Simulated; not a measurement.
We look at the energy of configuration A over configuration B. The value is E(A) − E(B).

Cell A: a supercell of 64 sites of Al (fcc, Fm-3m) with O off the lattice sites (4 Al at 1.90 Å); spin state with PBE: run without spin, k-point mesh 4×4×4.
```yaml
crystal:
  lattice:
    - [11.42845, 0.00000, 0.00000]
    - [5.71423, 9.89733, 0.00000]
    - [5.71423, 3.29911, 9.33129]
  atoms:
    - { symbol: Al, position: [0.99978, 0.99978, 0.99978] }
    - { symbol: Al, position: [0.99978, 0.99978, 0.25066] }
    - { symbol: Al, position: [0.99994, 0.99994, 0.50042] }
    - { symbol: Al, position: [0.99994, 0.99994, 0.74971] }
    - { symbol: Al, position: [0.99978, 0.25066, 0.99978] }
    - { symbol: Al, position: [0.00128, 0.24922, 0.24922] }
    - { symbol: Al, position: [0.00313, 0.24774, 0.49957] }
    - { symbol: Al, position: [0.00128, 0.24922, 0.75027] }
    - { symbol: Al, position: [0.99994, 0.50042, 0.99994] }
    - { symbol: Al, position: [0.00313, 0.49957, 0.24774] }
    - { symbol: Al, position: [0.00313, 0.49957, 0.49957] }
    - { symbol: Al, position: [0.99994, 0.50042, 0.74971] }
    - { symbol: Al, position: [0.99994, 0.74971, 0.99994] }
    - { symbol: Al, position: [0.00128, 0.75027, 0.24922] }
    - { symbol: Al, position: [0.99994, 0.74971, 0.50042] }
    - { symbol: Al, position: [0.99931, 0.75023, 0.75023] }
    - { symbol: Al, position: [0.25066, 0.99978, 0.99978] }
    - { symbol: Al, position: [0.24922, 0.00128, 0.24922] }
    - { symbol: Al, position: [0.24774, 0.00313, 0.49957] }
    - { symbol: Al, position: [0.24922, 0.00128, 0.75027] }
    - { symbol: Al, position: [0.24922, 0.24922, 0.00128] }
    - { symbol: Al, position: [0.25033, 0.25033, 0.25033] }
    - { symbol: Al, position: [0.25033, 0.25033, 0.49902] }
    - { symbol: Al, position: [0.24922, 0.24922, 0.75027] }
    - { symbol: Al, position: [0.24774, 0.49957, 0.00313] }
    - { symbol: Al, position: [0.25033, 0.49902, 0.25033] }
    - { symbol: Al, position: [0.24774, 0.49957, 0.49957] }
    - { symbol: Al, position: [0.24854, 0.49843, 0.75152] }
    - { symbol: Al, position: [0.24922, 0.75027, 0.00128] }
    - { symbol: Al, position: [0.24922, 0.75027, 0.24922] }
    - { symbol: Al, position: [0.24854, 0.75152, 0.49843] }
    - { symbol: Al, position: [0.24854, 0.75152, 0.75152] }
    - { symbol: Al, position: [0.50042, 0.99994, 0.99994] }
    - { symbol: Al, position: [0.49957, 0.00313, 0.24774] }
    - { symbol: Al, position: [0.49957, 0.00313, 0.49957] }
    - { symbol: Al, position: [0.50042, 0.99994, 0.74971] }
    - { symbol: Al, position: [0.49957, 0.24774, 0.00313] }
    - { symbol: Al, position: [0.49902, 0.25033, 0.25033] }
    - { symbol: Al, position: [0.49957, 0.24774, 0.49957] }
    - { symbol: Al, position: [0.49843, 0.24854, 0.75152] }
    - { symbol: Al, position: [0.49957, 0.49957, 0.00313] }
    - { symbol: Al, position: [0.49957, 0.49957, 0.24774] }
    - { symbol: Al, position: [0.49479, 0.49479, 0.49479] }
    - { symbol: Al, position: [0.49479, 0.49479, 0.76563] }
    - { symbol: Al, position: [0.50042, 0.74971, 0.99994] }
    - { symbol: Al, position: [0.49843, 0.75152, 0.24854] }
    - { symbol: Al, position: [0.49479, 0.76563, 0.49479] }
    - { symbol: Al, position: [0.49843, 0.75152, 0.75152] }
    - { symbol: Al, position: [0.74971, 0.99994, 0.99994] }
    - { symbol: Al, position: [0.75027, 0.00128, 0.24922] }
    - { symbol: Al, position: [0.74971, 0.99994, 0.50042] }
    - { symbol: Al, position: [0.75023, 0.99931, 0.75023] }
    - { symbol: Al, position: [0.75027, 0.24922, 0.00128] }
    - { symbol: Al, position: [0.75027, 0.24922, 0.24922] }
    - { symbol: Al, position: [0.75152, 0.24854, 0.49843] }
    - { symbol: Al, position: [0.75152, 0.24854, 0.75152] }
    - { symbol: Al, position: [0.74971, 0.50042, 0.99994] }
    - { symbol: Al, position: [0.75152, 0.49843, 0.24854] }
    - { symbol: Al, position: [0.76563, 0.49479, 0.49479] }
    - { symbol: Al, position: [0.75152, 0.49843, 0.75152] }
    - { symbol: Al, position: [0.75023, 0.75023, 0.99931] }
    - { symbol: Al, position: [0.75152, 0.75152, 0.24854] }
    - { symbol: Al, position: [0.75152, 0.75152, 0.49843] }
    - { symbol: Al, position: [0.75023, 0.75023, 0.75023] }
    - { symbol: O, position: [0.56250, 0.56250, 0.56250] }
```

Cell B: a supercell of 64 sites of Al (fcc, Fm-3m) with O off the lattice sites (6 Al at 2.11 Å); spin state with PBE: run without spin, k-point mesh 4×4×4.
```xyz
65
Lattice="11.4285 0.0000 0.0000 5.7142 9.8973 0.0000 5.7142 3.2991 9.3313" Properties=species:S:1:pos:R:3 pbc="T T T"
Al     0.0000    -0.0002    -0.0002
Al     1.4288     0.8247     2.3330
Al     2.8452     1.6672     4.6635
Al     4.2764     2.4935     7.0006
Al     1.4288     2.4744    -0.0002
Al     2.8544     3.2976     2.3317
Al    15.7192     4.1268     4.6615
Al     5.7142     4.9487     7.0018
Al     2.8452     4.9525     0.0173
Al     4.2907     5.7705     2.3369
Al     5.7142     6.5924     4.6615
Al     7.1215     7.4215     7.0006
Al     4.2764     7.4314     0.0173
Al     5.7142     8.2509     2.3317
Al    18.5500     9.0741     4.6635
Al     8.5730     9.8963     6.9978
Al     2.8544     0.0016     0.0011
Al     4.2831     0.8370     2.3155
Al    11.4285    11.5449     4.6663
Al     7.1521     2.4935     7.0006
Al     4.2831     2.4621     0.0173
Al     5.7142     3.3049     2.3369
Al     7.1377     4.1268     4.6615
Al     8.5594     4.9310     7.0006
Al     5.7142     4.9487    -0.0021
Al     7.1377     5.7705     2.3369
Al     8.5730     6.5992     4.6663
Al     9.9348     7.3854     7.0516
Al     7.1521     7.4314     0.0173
Al     8.5594     8.2439     2.3155
Al     9.9348     9.1101     4.6125
Al    11.4285     9.9725     7.0516
Al     5.7142    -0.0058    -0.0041
Al     7.1454     0.8370     2.3155
Al     8.5833     1.6672     4.6635
Al    10.0049     2.4714     7.0026
Al     7.1454     2.4621     0.0173
Al     8.5740     3.2976     2.3317
Al     9.9906     4.1047     4.6635
Al    11.4285     4.9506     6.9978
Al     8.5833     4.9525     0.0173
Al     9.9906     5.7651     2.3155
Al    11.4285     6.5230     4.6125
Al    12.9221     7.3854     7.0516
Al    10.0049     7.4259    -0.0041
Al    11.4285     8.2478     2.3349
Al    12.9221     9.1101     4.6125
Al    14.2839     9.8963     6.9978
Al     8.5740     0.0016     0.0011
Al    15.7139    10.7220     2.3330
Al    17.1427    11.5469     4.6623
Al    12.8520     2.4714     7.0026
Al     9.9997     2.4744    -0.0002
Al    11.4285     3.2993     2.3330
Al    12.8663     4.1047     4.6635
Al    14.2975     4.9310     7.0006
Al    11.4285     4.9456     0.0011
Al    12.8663     5.7651     2.3155
Al    14.2839     6.5992     4.6663
Al    15.7354     7.4215     7.0006
Al    12.8520     7.4259    -0.0041
Al    14.2975     8.2439     2.3155
Al    15.7354     9.0741     4.6635
Al    17.1427     9.9031     7.0026
O     11.4285     8.2478     5.8321
```

All numbers come from an electronic-structure code, plane waves with PAW, its PAW set soft_1, cutoff 420 eV. The structures are at rest with PBE, within the held lattices. Neutral cells; Fermi-Dirac smearing of at most 0.10 eV in the solids, energies taken to zero width. Larger cells are relaxed from a start prepared with the learned potential CHGNet, on a coarser mesh till forces fall under 0.03 eV/Å, which some starts already meet. A dispersion term (D3(BJ), or D4 for r2SCAN) was computed beside these levels and is taken off wherever the name lacks it. Space groups of crystals are read within 0.01 Å. Nuclei at rest; no vibrational terms. Cells are local rest points, mostly with their start's symmetry. No correction for cell size. Cell A has symmetry F-43m within 0.02 Å and got no random move, so less symmetric positions, which may lie lower, weren't tried. Cell B has symmetry Fm-3m within 0.02 Å and got no random move, so less symmetric positions, which may lie lower, weren't tried.

Question: What is the computed value (PBE)?

Answer: -1.46 eV for A less B, so A lies lower.
